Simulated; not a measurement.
Adsorption energy and surface dipole of H on the 1x1 (001) surface of TiAl3 (cut with top plane 2 Al), one in a 2x2 cell, started at the site 'bridge Al-Al (span 2.7 Å)', worked from the runs' numbers; total energies count from the potentials' own zero.

Computed with PBE (plane waves to 420 eV, PAW).

Model: 41-atom slab, 8.4 Å thick at the start under the adsorbate (thin: gaps and levels are the slab's own), 4x4x1 mesh, Fermi-Dirac 0.1 eV, dipole correction, 16 atoms held, the rest relaxed; start symmetry kept, larger cells not searched; no spin, no spin-orbit, no U, no dispersion correction. At the end it is bonded to 2 Al. In PBE it is, or lies within 0.03 eV of, the lowest of the starts that converged.

| quantity | value |
|---|---|
| slab with the adsorbate | -37216.787 eV |
| clean slab, same cell and mesh | -37200.948 eV |
| reference, ½ H2(g) | -15.872 eV |
| area of the cell | 59.17 Å² |
| change of the step from the bottom to the top vacuum level | 0.027 eV |

**Question.** What is the adsorption energy against this reference?

**Answer.** E(slab + adsorbate) − E(slab) − E(reference) = 0.03 eV, so in this state the adsorbate is about as stable as in the reference (a static energy without zero-point motion, too close to zero for this thin slab and single mesh to settle its sign), at a coverage of 1.69 a nm².
